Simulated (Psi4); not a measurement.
Psi4 1.11, HF/cc-pvdz, scf_type pk: N[SiH2]C[Si@@H](N)O, 16 atoms. The geometry is a generated start, not checked to be a minimum at this level.

```
Quantity                                          Value
-----------------------  ------------------------------
task                                             energy
method                                              scf
basis                                           cc-pvdz
scf_type                                             pk
guess                    auto, which took SAD (default)
diis_max_vecs                              10 (default)
scf_initial_accelerator                 adiis (default)
e_convergence                           1e-06 (default)
d_convergence                           1e-06 (default)
basis functions                                     142
```

On 4 threads. Build: conda-forge: OpenMP (LLVM), MKL, Libint2. Each setting ran once; only counts and results are compared.

Values of memory tried: 8 GB, 4 GB, 2 GB, 1 GB, 0.5 GB, 0.3 GB.

Q: What happens as the memory setting falls?

A: It runs down to 0.3 GB, the lowest tried, with the same result. At 8 GB: SCF: PK in core. From 1 GB down: SCF: PK on disk.

```json
[
 {"memory": "8 GB", "path": "SCF: PK in core", "peak memory": "1.2 GiB"},
 {"memory": "4 GB", "path": "SCF: PK in core", "peak memory": "1.2 GiB"},
 {"memory": "2 GB", "path": "SCF: PK in core", "peak memory": "1.2 GiB"},
 {"memory": "1 GB", "path": "SCF: PK on disk", "peak memory": "1.2 GiB"},
 {"memory": "0.5 GB", "path": "SCF: PK on disk", "peak memory": "0.76 GiB"},
 {"memory": "0.3 GB", "path": "SCF: PK on disk", "peak memory": "0.64 GiB"}
]
```

Peak memory is the kernel's count for the largest process, libraries included and scratch files not. The peak passes the setting at 1 GB, 0.5 GB, 0.3 GB: it is no hard cap.
